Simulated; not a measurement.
Start from NbC in the rock salt structure (space group Fm-3m, No. 225; a = 4.4822 Å; relaxed with 0.1 eV smearing). Axes: x, y, z lie along the cube axes.

Calculations: r2SCAN, no spin-orbit coupling.

Base values:

Pressure: 0.0 GPa
Shortest interatomic distance: 2.241 Å

It is then changed as follows: the cell is compressed by 5.31 % along z with no lateral relaxation; the atoms relax in the strained cell.

Problem. How does this affect the energy relative to the base, pressure and shortest interatomic distance?

Solution. The energy goes up by 81 meV/atom; the pressure (mean of the normal stresses, compression positive) goes from zero to 21.2 GPa; the shortest interatomic distance falls by 0.119 Å (2.241 Å → 2.122 Å).

Whether these cells are dynamically stable was not tested. The final runs are not spin-polarised. An odd electron count without spin: NbC.
